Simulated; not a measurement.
## InAgTe2: point defects

Take an 8-atom supercell of InAgTe2 in the chalcopyrite structure (space group I-42d, No. 122) at its relaxed geometry as the base.

```xyz
8
Lattice="-3.2847 3.2847 6.5020 3.2847 -3.2847 6.5020 6.5693 0.0000 0.0000" Properties=species:S:1:pos:R:3 pbc="T T T"
Ag     3.2847     0.0000     9.7530
Ag     0.0000     0.0000     0.0000
In     3.2847     0.0000     3.2510
In     0.0000     0.0000     6.5020
Te     4.9270    -1.6789     4.8765
Te     1.6423     1.6789     4.8765
Te     1.6789    -1.6423     8.1275
Te     4.8905     1.6423     8.1275
```

One neutral defect a cell, atoms relaxed at fixed cell.

The values are results of PBE (PAW, spin-orbit coupling left out), earlier PAW set, not measurements.

```json
[
 {"case": "perfect supercell", "largest displacement of a host atom from its site in the perfect cell": "–", "pressure": "0.0 GPa"},
 {"case": "Li interstitial (started 2.81 Å from the nearest host atom), symmetric start", "largest displacement of a host atom from its site in the perfect cell": "0.10 Å", "pressure": "2.6 GPa"},
 {"case": "In interstitial (started 2.66 Å from the nearest host atom), unshaken start without symmetry", "largest displacement of a host atom from its site in the perfect cell": "0.09 Å", "pressure": "5.3 GPa"},
 {"case": "In on a Ag site (antisite)", "largest displacement of a host atom from its site in the perfect cell": "___", "pressure": "___"},
 {"case": "Ag interstitial (started 2.81 Å from the nearest host atom)", "largest displacement of a host atom from its site in the perfect cell": "___", "pressure": "2.4 GPa"},
 {"case": "Ag interstitial (started 2.66 Å from the nearest host atom)", "largest displacement of a host atom from its site in the perfect cell": "___", "pressure": "2.4 GPa"}
]
```

What belongs in the blanks?


- In on a Ag site (antisite), largest displacement of a host atom from its site in the perfect cell: 0.81 Å
- In on a Ag site (antisite), pressure: 2.5 GPa
- Ag interstitial (started 2.81 Å from the nearest host atom), largest displacement of a host atom from its site in the perfect cell: 0.43 Å
- Ag interstitial (started 2.66 Å from the nearest host atom), largest displacement of a host atom from its site in the perfect cell: 0.16 Å

In so small a cell the defect repeats every few ångströms: this is an ordered compound, not a dilute defect. The mesh was chosen for an insulator and is coarse for the interstitial cells, whose odd number of electrons leaves them without a gap when spin is left out. The Li interstitial, with its symmetric start, kept the site's symmetry and may sit on a saddle; the antisite and the Ag interstitials started slightly shaken. The final runs are not spin-polarised.
